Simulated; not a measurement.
# Alloy series in AlN

Consider AlN in the zinc blende structure (space group F-43m, No. 216).

```
AlN
1.0
    0.00000     2.18885     2.18885
    2.18885     0.00000     2.18885
    2.18885     2.18885     0.00000
N Al
1 1
Cartesian
  3.28328   3.28328   3.28328
  0.00000   0.00000   0.00000
```

The other end (x = 1) is GaN in the zinc blende structure (space group F-43m, No. 216): 11.38 Å³/atom, PBEsol gap 1.70 eV; this end may not be an ambient phase.

Ga replaces a fraction x of Al; each row is one arrangement (x, atoms in the cell, starting space group or random), fully relaxed.

Levels (PAW): PBEsol (420 eV, no spin-orbit coupling); HSE06 (420 eV, spin-orbit coupling left out).

Band gaps by level, all at the geometries relaxed with PBEsol:

| case | PBEsol | HSE06 |
|---|---|---|
| base | 3.19 eV | 4.55 eV |
| x(Ga) = 0.25, 8 atoms, R3m | 2.89 eV | 4.16 eV |
| x(Ga) = 0.333, 6 atoms, Imm2 | 3.18 eV | 4.51 eV |
| x(Ga) = 0.5, 8 atoms, Cm | 2.77 eV | 4.13 eV |

Single points use the geometry relaxed with PBEsol. HSE06 gaps are upper bounds (no full band path). These are small ordered cells, not random alloys; other orderings at the same x differ. Whether these cells are dynamically stable was not tested. This is not the structure that AlN has at room temperature and ambient pressure. This is not the structure that GaN has at room temperature and ambient pressure.
